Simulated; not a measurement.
The parent structure is CuRhO₂ (space group R-3m, No. 166; a = 3.071 Å, c = 16.915 Å (hexagonal axes)). Axes: x lies along a and z along c of the hexagonal cell.

Modification: strain tensor (xx, yy, zz, yz, xz, xy) = (−0.07, −0.54, −1.94, −0.90, −0.71, +0.93) %; the atoms relax in the strained cell.

Levels (PAW): PBEsol (420 eV, no spin-orbit coupling); HSE06 (420 eV, no spin-orbit coupling).

The geometry is relaxed with PBEsol.

```
Property          Result
---------------  -------
PBEsol band gap  0.69 eV
```

Q: How does going to HSE06 change the band gap?

A: The band gap goes up by 1.596 eV (0.69 eV → 2.28 eV).

Single points use the geometry relaxed with PBEsol. HSE06 was sampled on its mesh, a few special points and the semilocal edge points, so its gap is an upper bound. Whether these cells are dynamically stable was not tested. No Hubbard U is applied. All final runs are without spin polarisation.
